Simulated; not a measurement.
**Unnamed-code run on KHgAs (P6_3/mmc, 6 atoms in the cell): self-consistent single point**

Level of theory: r2SCAN, default PAW files made with PBE (plane waves; the unnamed code).

Input as run:

Unnamed-code input:
```yaml
crystal:
  lattice:
    - [4.506000, 0.000000, 0.000000]
    - [-2.253000, 3.902310, 0.000000]
    - [0.000000, 0.000000, 9.976000]
  atoms:
    - { symbol: As, position_ang: [-0.000002, 2.601541, 2.494000] }
    - { symbol: As, position_ang: [2.253002, 1.300769, 7.482000] }
    - { symbol: Hg, position_ang: [-0.000002, 2.601541, 7.482000] }
    - { symbol: Hg, position_ang: [2.253002, 1.300769, 2.494000] }
    - { symbol: K, position_ang: [0.000000, 0.000000, 0.000000] }
    - { symbol: K, position_ang: [0.000000, 0.000000, 4.988000] }
basis:
  ecutwfc: 36.7 Ry
kpoints:
  mp_grid: { grid: [6, 6, 3] }
hamiltonian:
  xc: r2scan
  pseudopotentials: { kind: paw }
scf:
  occupations: { method: fermi_dirac, width: 0.0073 Ry }
output:
  forces: true
  eigenvalues: true
  stress: true
```

Output (repeated stretches shortened):

```
WARN the atoms were moved onto the symmetric positions of the space group found under crystal.symmetry.tolerance 1.0e-5 (fractional …
WARN basis.ecutwfc = 499.3289376138798 eV is below the records' recommended cutoff, and the density's cutoff is lower with it unless basis.ecutrho_ratio is …
WARN dft: RAYON_NUM_THREADS=1 ignored (pool sized by the plan → 1); use --threads N
Pseudopotentials: kind: paw
Pseudopotential: As, paw, valence charge 15
Pseudopotential: Hg, paw, valence charge 20
Pseudopotential: K, paw, valence charge 9
Crystal: 6 atoms, lattice volume = 175.416 Å³
Basis set: ecut = 499.3289376138798 eV, 4459 PW (Γ), exchange–correlation on 144×144×300 points (64 copies of the dense FFT grid, shifted against one another)
Bands: 53, of which v1, the nominal top of the filled ones, is band 44 counted from 1 (43 counted from 0)
Symmetry: 24 space group operations
Space group: P63/mmc (ITA 194), of the structure as read, at distance tolerance 5.6e-5 Å
k-points: 14 of 108
PAW frozen core: As, regenerated for the run's functional
PAW frozen core: Hg, regenerated for the run's functional
PAW frozen core: K, regenerated for the run's functional
Initial density: superposition of atomic densities (neutral atoms: chi_scale 0, normalization atom), corrected by the library's trained network
Initial wavefunctions: pseudopotential atomic-orbital guess
Eigensolver: davidson
Functional: x = r2scan, c = r2scan; τ floored in thin density (d = 2e-4 eV/Å³)
SCF iter   1: F=—  HF=-40472.461375 eV  |F-HF|=—  |Δ(HF+E_count)|=         —  Δρ=5.58e-3  dr2=3.84e-2  dr2_τ=2.55e-2  ethr=1.77e-3  ⟨swp⟩=7.6  Hψ=2863  notcnv=0  defer=4
all-band conjugate gradients solve this SCF's bands
preconditioner: auto → LDOS
SCF iter   2: F=—  HF=-40472.497463 eV  |F-HF|=—  |Δ(HF+E_count)|=   3.61e-2  Δρ=3.77e-3  dr2=2.50e-2  dr2_τ=3.52e-3  ethr=4.36e-5  ⟨swp⟩=2.0  Hψ=1548  notcnv=0  defer=21
SCF iter   3: F=—  HF=-40472.486809 eV  |F-HF|=—  |Δ(HF+E_count)|=   1.07e-2  Δρ=6.14e-4  dr2=6.40e-4  dr2_τ=7.19e-5  ethr=2.84e-5  ⟨swp⟩=2.0  Hψ=1313  notcnv=0  defer=21
SCF iter   4: F=—  HF=-40472.486652 eV  |F-HF|=—  |Δ(HF+E_count)|=   1.57e-4  Δρ=9.24e-5  dr2=7.41e-6  dr2_τ=1.39e-6  ethr=7.28e-7  ⟨swp⟩=2.1  Hψ=1199  notcnv=0  defer=21
SCF iter   5: F=—  HF=-40472.486496 eV  |F-HF|=—  |Δ(HF+E_count)|=   1.57e-4  Δρ=1.81e-5  dr2=4.28e-7  dr2_τ=4.73e-8  ethr=8.41e-9  ⟨swp⟩=2.0  Hψ=981  notcnv=0  defer=21
SCF iter   6: F=-40472.486496 eV  HF=-40472.486496 eV  |F-HF|=1.51e-8  |Δ(HF+E_count)|=   3.46e-7  Δρ=4.01e-6  dr2=2.29e-8  dr2_τ=3.36e-9  ethr=1.14e-10  ⟨swp⟩=11.4  Hψ=3106  notcnv=0
SCF 1 converged in 6 iterations: F = -40472.486496 eV  dr2 = 2.29e-8
SCF converged after 6 iterations
Free energy (F): -40472.486496 eV
Harris-Foulkes:  -40472.486496 eV  (|F-HF|=1.51e-8)
Internal energy: -40472.470747 eV  (E = F + TS)
E sigma→0 (E₀):  -40472.478622 eV
Entropy (-TS):   -0.015749 eV (-2.625 meV/atom)
Fermi energy:    7.980969 eV
--- Per-component energies (eV) ---
  E_band       = -1806.299331
  E_kinetic    = 1923.035741
  E_local      = -12520.172385  (includes V_loc(G=0)·N_el)
  E_nonlocal   = -1169.547487
  E_hartree    = 5770.735772
  E_xc         = -834.142109
  E_vxc        = -1124.076579  (∫ρ·V_xc dr)
  E_paw        = -25212.618670  (= ΣΔE_a)
  E_vpaw       = -529.112365  (= ΣTr[D̂ρ^β])
  E_aug_tail   = 0.000764  (compensation charges beyond the density's cutoff)
  E_vtau       = 72.101782  (kinetic-family band-sum trace: ∫τ·v_τ [+ j·A + Jᵃ·Aᵃ] dr)
  E_ewald      = -8426.157332
  E_core_change = -3.605041  (= ΣΔE_core)
  E_smearing   = -0.015749  (= −TS)
  E_closure    = 0.000000  (closes the sum)
  Σ components = -40472.486496   (vs F -40472.486496, Δ=0.00e0)
--- Forces (eV/Å), atoms counted from 1 ---
  atom   1  As    -0.00000000    -0.00000000     0.00000000
   [... zero for the other atoms too ...]
  max |Σ_I F_I| component: 1.09e-16 eV/Å
--- Stress (GPa, compression-positive) ---
        1.631206      -0.000000       0.000000
        0.000000       1.631206       0.000000
        0.000000       0.000000       0.191222
  P = ⅓ Tr σ = 1.1512 GPa (11.512 kbar)
  The stress holds the Pulay correction. Without it, at fixed plane waves, as pw.x and ABINIT print it: P = 1.1201 GPa
--- Band table (eV; the first three rows and the last of 14) ---
  k-point 0: bands = ["-109.7761", "-109.7761", "-57.6033", "-57.6033", "-57.5922", "-57.5922", "-57.5922", "-57.5922", "-27.9216", "-27.9216", "-27.9216", "-27.9216", "-27.8153", "-27.8153", "-27.8153", "-27.8153", "-27.7870", "-27.7870", [...]
  k-point 1: bands = ["-109.7761", "-109.7761", "-57.6033", "-57.6033", "-57.5922", "-57.5922", "-57.5922", "-57.5922", "-27.9216", "-27.9216", "-27.9216", "-27.9216", "-27.8153", "-27.8153", "-27.8153", "-27.8153", "-27.7870", "-27.7870", [...]
  k-point 2: bands = ["-109.7761", "-109.7761", "-57.6033", "-57.6033", "-57.5922", "-57.5922", "-57.5922", "-57.5922", "-27.9219", "-27.9219", "-27.9217", "-27.9217", "-27.8153", "-27.8153", "-27.8153", "-27.8153", "-27.7868", "-27.7868", [...]
  k-point 13: bands = ["-109.7761", "-109.7761", "-57.6032", "-57.6032", "-57.5924", "-57.5924", "-57.5923", "-57.5923", "-27.9224", "-27.9224", "-27.9224", "-27.9224", "-27.8154", "-27.8154", "-27.8153", "-27.8153", "-27.7863", "-27.7863", [...]
```

The run converged in 6 iterations.

The starting cell comes from a database of published, mostly measured structures (it also holds non-ambient and calculated ones), without a prior relaxation at this level. Spin-orbit coupling is off. The unnamed code's pressure includes its estimate of the finite-basis (Pulay) stress. The cutoff lies below the one recommended for these files. A gap is left out here, as mesh or smearing make it unsure.
